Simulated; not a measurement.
# A computed series for ZrB2: response to strain

Base system: ZrB2 (space group P6/mmm, No. 191; relaxed with 0.1 eV smearing).

```xyz
3
Lattice="3.1552 0.0000 0.0000 -1.5776 2.7325 0.0000 0.0000 0.0000 3.5062" Properties=species:S:1:pos:R:3 pbc="T T T"
Zr     0.0000     0.0000     0.0000
B      1.5776     0.9108     1.7531
B      0.0000     1.8217     1.7531
```

Cartesian axes are those of the cell as printed.

Strains are applied to the cell and any free atomic positions relax.

Calculations: PBEsol (PAW; 420 eV plane waves; no SOC).

Candidates:
(a) tensor shear ε_xz = +1.71 %
(b) tensor shear ε_xz = +0.57 %
(c) tensor shear ε_xz = +1.43 %
(d) tensor shear ε_xz = +0.29 %
(e) tensor shear ε_xz = +1.14 %

Notes on the quantities. energy relative to the base: free energy F.

Task: Order them by energy relative to the base, lowest first.

Result: (d) tensor shear ε_xz = +0.29 % (+0.3 meV/atom), (b) tensor shear ε_xz = +0.57 % (+1.1 meV/atom), (e) tensor shear ε_xz = +1.14 % (+4.4 meV/atom), (c) tensor shear ε_xz = +1.43 % (+6.9 meV/atom), (a) tensor shear ε_xz = +1.71 % (+9.8 meV/atom)

No phonon test of stability was made. The final runs are not spin-polarised.
